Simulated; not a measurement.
## Quartz-high SiO₂ (high-temperature phase): band gap by level of theory

No measured value is used here.

| level (code) | value (eV) | cell (Å³/atom) |
|---|---|---|
| LDA | ? | 13.50 |
| PBEsol | ? | 13.81 |
| r²SCAN | 6.29 (indirect) | 13.65 |
| HSE06 | 7.49 (indirect) | 13.67 |
| PBE0 | 8.26 (indirect) | 13.67 |
| G0W0@PBEsol | 8.91 (indirect) | 13.23 |
| G0W0@PBEsol+SOC | 8.90 | 13.23 |

Task: What belongs in the gaps?

Result: 
- LDA, value (eV): 5.49 (indirect)
- PBEsol, value (eV): 5.54 (indirect)

Computed values are for a static lattice.  LDA, PBEsol, r²SCAN, HSE06, PBE0, G0W0@PBEsol, G0W0@PBEsol+SOC: symmetry holds this phase in the static calculation, where it need not be a minimum. G0W0@PBEsol+SOC: spin–orbit coupling enters as the shift of the gap found with a semilocal functional. Values are at the level's own relaxed cell; G0W0@PBEsol at the measured cell; G0W0@PBEsol+SOC at the measured cell. Cutoffs and k meshes differ between the levels. The program's density-functional and Hartree–Fock values are scalar-relativistic unless marked +SOC, with PAW data made under PBE.
